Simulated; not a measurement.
**Cu on the 1x1 (0001) surface of corundum (cut with top plane Al), one in a 1x1 cell, started at the site 'over Al at depth 1.2 Å'**

Host crystal: corundum, with a band gap (PBE, scalar-relativistic without spin-orbit coupling).

The numbers are results of PBE (plane waves to 420 eV, PAW), not measurements.

Slab: 21 atoms, 6.7 Å thick at the start under the adsorbate (thin: gaps and levels are the slab's own); k 6x6x1, smearing 0.01 eV, dipole-corrected; 9 atoms held, the rest relaxed; start symmetry kept, larger cells not searched; spin-polarised, ending with about 0.1 μB a cell, a value that depends on the mesh; orders that need a larger cell were not tried, no spin-orbit, no U, no dispersion correction. The slab shows no gap over 0.04 eV on its mesh. At the end it is bonded to 4 Al + 3 O. In PBE it is, or lies within 0.03 eV of, the lowest of the starts that converged.

The adsorption energy against an atom of fcc Cu is 2.53 eV, the change of the step from the bottom to the top vacuum level, against the clean slab is 0.76 eV and the energy released by relaxation comes out as 1.07 eV. The height of the binding atom over the mean of the host atoms within 0.3 Å of the top one is 0.962 Å. The nearest host atoms of the binding atom comes out as O at 2.19 Å, O at 2.19 Å, O at 2.19 Å. The largest move of a host atom comes out as 0.51 Å and the caution is the clean host was not checked against rearrangement in a larger or rattled cell. The cost is very roughly 10 core-minutes.

A negative adsorption energy means that the adsorbate is more stable on the surface than in its reference.
